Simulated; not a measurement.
# One structure in several materials: (110) film, 6 layers, bare

All values below come from PBE (plane waves to 420 eV, PAW).

Model cells with vacuum, each cut from its own PBE crystal and relaxed in the symmetry of the start; in-plane lattice held, smallest surface cell. Spin was allowed only where a name says so.

Spin-orbit coupling is left out.

```tsv
material	work function (eV)
Ca (fcc)	2.81
Ag (fcc)	4.20
Rh (fcc)	(withheld)
Ir (fcc)	4.97
Pd (fcc)	(withheld)
Pb (fcc)	3.77
Cu (fcc)	4.44
Al (fcc)	3.86
```

Some entries are withheld; supply them.


- Rh (fcc), work function (eV): 4.46
- Pd (fcc), work function (eV): 4.77
